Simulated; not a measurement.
Cost and result by functional for the adsorption energy of CH3 on the 1x1 (100) surface of monoclinic ZrO2 (cut with top plane 2 O), one in a 1x1 cell, started at the site 'top O', in the program (plane waves, PAW). Single points on the PBE structure, on one kind of machine; costs are rough ratios of the slab run's core time (references not counted) to the cheapest single point. r2SCAN's cost holds its higher cutoff (500 against 420 eV). Differences are taken against r2SCAN for comparison alone: no measured value is at hand, so the table doesn't rank accuracy. The points keep PBE's geometry, so the relaxation of a polaron and the settling of charge on one site are left out.

Host crystal: monoclinic ZrO2, with a band gap (PBE, scalar-relativistic without spin-orbit coupling).

Slab: 28 atoms, 9.4 Å thick at the start under the adsorbate (thin: gaps and levels are the slab's own); k 4x4x1, smearing 0.01 eV, dipole-corrected; 12 atoms held, the rest relaxed; no symmetry held; spin-polarised, no spin-orbit, no U, no dispersion correction. The starting moment vanished: with CH3 the cell has an odd number of electrons, and the odd one partly fills a band, so the covered slab is metallic and non-magnetic in all three functionals, though the host has a gap. At the end it is bonded to O. In PBE it is, or lies within 0.03 eV of, the lowest of the starts that converged. These notes are the PBE run's. RPBE: The program's check for a lower electronic state was not made. r2SCAN: The program's check for a lower electronic state was not made. Adsorption energies are against CH4(g) − ½ H2(g). A negative adsorption energy means that the adsorbate is more stable on the surface than in its reference.

| functional | relative cost | adsorption energy (eV) | less r2SCAN (eV) |
|---|---|---|---|
| RPBE | 1 | 2.23 | 0.13 |
| r2SCAN | 2 | 2.10 | 0.00 |
| PBE (the relaxed run's value) | – | 2.00 | -0.09 |

The values span 0.22 eV, while the single points' costs differ by a factor of roughly 2. Differences are of unrounded values.

The program is a first-principles code.
